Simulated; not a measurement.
# Ni3N under a change: ↑↑↑↓↓↓ start, q = (0, 0, 0), 8 atoms

Take Ni₃N (space group P6_322, No. 182; a = 4.5459 Å, c = 4.2402 Å; non-magnetic; a cell from a computed database, its experimental status unchecked) as the base.

One thing is altered: the moments start antiparallel in the pattern ↑↑↑↓↓↓ in a 8-atom cell (no doubling), and the cell is relaxed again.

All numbers come from PBEsol, no spin-orbit coupling. Γ-centred 9×9×9 mesh, Fermi–Dirac width 0.05 eV, for the changed cell.

The lattice parameter a is still 4.546 Å and the space group (of the atoms, moments ignored) stays P6_322 (No. 182). The shortest interatomic distance remains 1.857 Å and the energy hardly moves (to 0.01 eV only: unlike meshes or grids). The band gap is still zero.

Final structure:

```
CELL_PARAMETERS angstrom
      4.54600     0.00000     0.00000
     -2.27300     3.93695     0.00000
      0.00000     0.00000     4.24004
ATOMIC_POSITIONS crystal
  Ni 0.67088 0.67088 0.50000
  Ni 0.00000 0.67088 0.00000
  Ni 0.32912 0.00000 0.50000
  Ni 0.32912 0.32912 0.00000
  Ni 0.00000 0.32912 0.50000
  Ni 0.67088 0.00000 0.00000
  N  0.33333 0.66667 0.75000
  N  0.66667 0.33333 0.25000
```

Whether these cells are dynamically stable was not tested. Seeded moments were not kept for ↑↑↑↓↓↓ start, q = (0, 0, 0), 8 atoms and the base. The final runs are not spin-polarised.
